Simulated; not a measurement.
ZnSe under load (space group I-4m2), PBEsol with spin-orbit coupling, rigid bands. Condition of this run: uniaxial stress zz = 2 GPa (compression positive) (the target of the relaxation). Band gap 1.05 eV, N_c = 7.59e17 cm⁻³ and N_v = 6.31e18 cm⁻³ at 300 K, conductivity masses along x (a = (0.00, 2.87, 2.69) Å; b = (2.87, 0.00, 2.69) Å; c = (2.87, 2.87, 0.00) Å) of 0.103 mₑ (electrons) and 0.606 mₑ (holes). Take k_BT = 0.02585 eV.

**Question.** What thermal injection velocity √(2k_BT/πm) limits a ballistic channel along the direction named?

**Answer.** 1.68e7 cm/s for electrons and 6.91e6 cm/s for holes, a ratio of √(m_h/m_e) = 2.43, for dilute carriers.

**Question.** Find the intrinsic carrier density and the intrinsic Fermi level.

**Answer.** n_i = √(N_c N_v) exp(−E_g/2k_BT) = 2.19e18 × exp(−20.31) = 3.3e9 cm⁻³. The level lies (k_BT/2) ln(N_v/N_c) = 27 meV from mid-gap (positive towards the conduction band). Each 0.1 eV added to the gap lowers n_i by a factor of 6.9.

Rigid bands with the computed gap; masses take one relaxation time for all states. PBEsol puts the gap of ZnSe far too low, so the real intrinsic density is many orders of magnitude smaller than the one found here. The injection velocities treat each kind of carrier as one parabolic band, which is rough for holes.
